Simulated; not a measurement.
# Effect of biaxial strain −2.08 %, plane normal [111], relaxed out of plane on SnTe

Start from SnTe in the rock salt structure (space group Fm-3m, No. 225; a = 6.3697 Å). Axes: x, y, z lie along the cube axes.

It is then changed as follows: compressive biaxial strain of 2.08 % in the plane normal to [111], as in epitaxy on a mismatched substrate; the out-of-plane cell vector and the atoms relax.

Calculations: DFT with r2SCAN, PAW potentials and a 500 eV plane-wave cutoff, spin-orbit coupling left out. Settings: 13×13×13 k-points, 0.05 eV Fermi–Dirac smearing.

- Volume per atom = 31.59 Å³ (base 32.30 Å³)
- Space group = R-3m (No. 166) (base Fm-3m (No. 225))
- Shortest interatomic distance = 3.162 Å (base 3.185 Å)
- Energy relative to the base (free energy F) = +6.2 meV/atom
- Pressure (mean of the normal stresses, compression positive) = 1.0 GPa (base 0.0 GPa)
- Band gap = zero (base 0.13 eV)
- Out-of-plane strain = +1.99 % (rough)
- Mean in-plane stress (compression positive) = +1.5 GPa (rough)

Final structure (turned so that z lies along the plane normal):

```
SnTe
1.0
    4.41034     0.00000     0.00000
    2.20517     3.81947     0.00000
    2.20517    -1.27316     3.75055
Sn Te
1 1
Direct
  0.00000   0.00000   0.00000
  0.00000   0.50000   0.50000
```

Without a gap, meshes like the base's 13×13×13 leave anisotropic stresses uncertain by several tenths of a GPa, and small strain energies with them. With Te present, leaving out spin-orbit coupling can change the band edges. Whether these cells are dynamically stable was not tested. The final runs are not spin-polarised. A zero or small gap of SnTe can be the functional's error rather than a property of the material.
